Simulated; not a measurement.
For CsCl-type PdIn, PBEsol-D3(BJ) (PAW) gives:

| Quantity | Value |
|---|---|
| equilibrium lattice constant a | 3.208 Å |
| bulk modulus B0 | 156 GPa |
| formation enthalpy | -0.578 eV/atom |

### Question
What does r²SCAN0 (plane waves, PAW) give for the same quantities?

### Answer

- lattice constant a: 3.248 Å (goes up by 1.2 %)
- bulk modulus: 142 GPa (drops by 9.0 %)
- formation enthalpy: -0.801 eV/atom (moves by -0.223 eV/atom)

Changes are worked out from the printed values.

Unless a cell is named, each level is at its own relaxed cell (PBEsol-D3(BJ) 16.50, r²SCAN0 17.14 Å³/atom).

Levels without +SOC leave out spin–orbit coupling, which shifts energies and cells of such heavy elements.

Formation enthalpies are against fcc Pd and body-centred tetragonal In. PdIn and fcc Pd were run without spin at both levels. r²SCAN and global hybrids tend to make fcc Pd ferromagnetic, and a lower-lying magnetic Pd would make r²SCAN0's formation enthalpy less negative.

The k-meshes for PdIn were 18×18×18 with PBEsol-D3(BJ) and 8×8×8 with r²SCAN0; for the elements they were 24×24×24 and 14×14×14.

The program's density-functional and Hartree–Fock values are scalar-relativistic unless marked +SOC, with PAW data made under PBE.
